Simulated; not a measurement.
Band structure of a (100) slab of SiNi (cut from a parent of space group no. 62; 16 atoms in the cell).

```yaml
crystal:
  lattice:
    - [3.35451, 0.00000, 0.00000]
    - [0.00000, 5.62548, 0.00000]
    - [0.00000, 0.00000, 23.55210]
  atoms:
    - { symbol: Si, position: [0.75000, 0.58232, 0.40637] }
    - { symbol: Si, position: [0.25000, 0.41768, 0.48448] }
    - { symbol: Si, position: [0.25000, 0.08232, 0.37533] }
    - { symbol: Si, position: [0.75000, 0.91768, 0.29721] }
    - { symbol: Si, position: [0.75000, 0.58232, 0.62467] }
    - { symbol: Si, position: [0.25000, 0.41768, 0.70279] }
    - { symbol: Si, position: [0.25000, 0.08232, 0.59363] }
    - { symbol: Si, position: [0.75000, 0.91768, 0.51552] }
    - { symbol: Ni, position: [0.25000, 0.68852, 0.33801] }
    - { symbol: Ni, position: [0.75000, 0.31148, 0.33454] }
    - { symbol: Ni, position: [0.75000, 0.18852, 0.44369] }
    - { symbol: Ni, position: [0.25000, 0.81148, 0.44716] }
    - { symbol: Ni, position: [0.25000, 0.68852, 0.55631] }
    - { symbol: Ni, position: [0.75000, 0.31148, 0.55284] }
    - { symbol: Ni, position: [0.75000, 0.18852, 0.66199] }
    - { symbol: Ni, position: [0.25000, 0.81148, 0.66546] }
```

Method: PBE, PAW files (plane waves).

Settings: basis.ecutwfc = 420 eV; kpoints.mp_grid.grid = 5 3 1; hamiltonian.xc = pbe; hamiltonian.pseudopotentials = {kind: paw} (the program's default PAW files); scf.occupations.method = fermi_dirac; scf.occupations.width = 0.1 eV; kpoints.band_path.npoints = 16.

The starting cell comes from a database of computed structures (which also holds hypothetical and non-ambient phases and stackings), without a prior relaxation at this level. The slab is cut from that crystal, and its faces are unrelaxed. Its lattice was rescaled in the plane by a random factor within 2.5 % of one. Spin polarisation is off.

Levels in eV from the Fermi level, bands 85 to 92:
| point | 85 | 86 | 87 | 88 | 89 | 90 | 91 | 92 |
|---|---|---|---|---|---|---|---|---|
| Γ | -0.52 | -0.14 | -0.11 | 0.21 | 0.44 | 1.08 | 1.60 | 2.29 |
| X | -0.90 | -0.90 | -0.57 | -0.57 | -0.32 | -0.32 | 0.29 | 0.29 |
| S | -1.03 | -1.03 | -0.61 | -0.61 | -0.36 | -0.36 | 0.70 | 0.70 |
| Y | -0.14 | -0.14 | 0.46 | 0.46 | 1.00 | 1.00 | 1.57 | 1.57 |

Bands cross the Fermi level along this path, so the cell is metallic at this level.

Keys are those of the program.
